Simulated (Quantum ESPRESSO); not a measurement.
Relaxation of the atoms of LaAlO3 (R-3c, 10 atoms in the cell) at several settings

```yaml
crystal:
  lattice:
    - [2.65056, -1.53030, 4.31395]
    - [0.00000, 3.06060, 4.31395]
    - [-2.65056, -1.53030, 4.31395]
  atoms:
    - { symbol: La, position: [0.25000, 0.25000, 0.25000] }
    - { symbol: La, position: [0.75000, 0.75000, 0.75000] }
    - { symbol: Al, position: [0.00000, 0.00000, 0.00000] }
    - { symbol: Al, position: [0.50000, 0.50000, 0.50000] }
    - { symbol: O, position: [0.78173, 0.25000, 0.71827] }
    - { symbol: O, position: [0.21827, 0.75000, 0.28173] }
    - { symbol: O, position: [0.71827, 0.78173, 0.25000] }
    - { symbol: O, position: [0.28173, 0.21827, 0.75000] }
    - { symbol: O, position: [0.25000, 0.71827, 0.78173] }
    - { symbol: O, position: [0.75000, 0.28173, 0.21827] }
```

Base: revPBE, GBRV 1.5 ultrasoft (PBE) pseudopotentials in Quantum ESPRESSO. Its settings: ecutwfc = 40 Ry; ecutrho = 200 Ry; occupations = fixed; input_dft = revpbe; potentials = {La: la_pbe_v1.uspp.F.UPF, Al: al_pbe_v1.uspp.F.UPF, O: o_pbe_v1.2.uspp.F.UPF}; K_POINTS = automatic 4 4 4 0 0 0; nbnd = 38; conv_thr = 1e-11 Ry. Starting volume 10.50 Å³ per atom.

Each line gives the change from the base single point and the result:

- atoms moved at random; calculation: scf → relax; tprnfor: true → default; tstress: true → default; conv_thr: 1e-11 Ry → 7.3e-05 Ry; forc_conv_thr: default → 0.0012 Ry/bohr: largest force (vector length) 0.029 eV/Å; relaxation steps 7; free energy against the base single point -0.1 meV/atom.
- atoms moved at random; calculation: scf → relax; tprnfor: true → default; tstress: true → default; forc_conv_thr: default → 0.00019 Ry/bohr: largest force (vector length) 0.005 eV/Å; relaxation steps 10; free energy against the base single point -0.1 meV/atom.
- atoms moved at random; calculation: scf → relax; tprnfor: true → default; tstress: true → default; forc_conv_thr: default → 0.0039 Ry/bohr: largest force (vector length) 0.044 eV/Å; relaxation steps 5; free energy against the base single point 0.0 meV/atom.

The starting cell comes from a database of computed structures (which also holds hypothetical and non-ambient phases and stackings), without a prior relaxation at this level. Its lattice was rescaled by a random factor within 2.5 % of one.
